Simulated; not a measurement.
The reference is Ir in the fcc (Cu type) structure (space group Fm-3m, No. 225; a = 3.831 Å; relaxed with 0.1 eV smearing).

Structures relaxed with PBEsol (plane waves to 420 eV, PAW, no spin-orbit coupling).

Base:

Simulated powder pattern, Cu Kα1, λ = 1.54056 Å (kinematic, ideal powder, no thermal factors, no anomalous dispersion; the 10 strongest lines at most, above 2 %, up to 2θ = 90°):

```csv
2θ (°),I/Imax (%),hkl
40.76,100,(111)
47.42,49,(200)
69.32,33,(220)
83.65,40,(311)
88.29,12,(222)
```

One thing is altered: every lattice vector is shortened by 1.00 %; the atoms relax in the strained cell.

**Question.** Predict the new powder pattern.

**Answer.** 
Simulated powder pattern, Cu Kα1, λ = 1.54056 Å (kinematic, ideal powder, no thermal factors, no anomalous dispersion; the 10 strongest lines at most, above 2 %, up to 2θ = 90°):

```json
[
 {"2θ (°)": "41.19", "I/Imax (%)": "100", "hkl": "(111)"},
 {"2θ (°)": "47.93", "I/Imax (%)": "49", "hkl": "(200)"},
 {"2θ (°)": "70.12", "I/Imax (%)": "32", "hkl": "(220)"},
 {"2θ (°)": "84.69", "I/Imax (%)": "41", "hkl": "(311)"},
 {"2θ (°)": "89.42", "I/Imax (%)": "12", "hkl": "(222)"}
]
```

The indices refer to the base's conventional cell; one index is shown for lines that coincide.

No phonon test of stability was made. The final runs are not spin-polarised.

The program is a quantum-chemistry and plane-wave code.
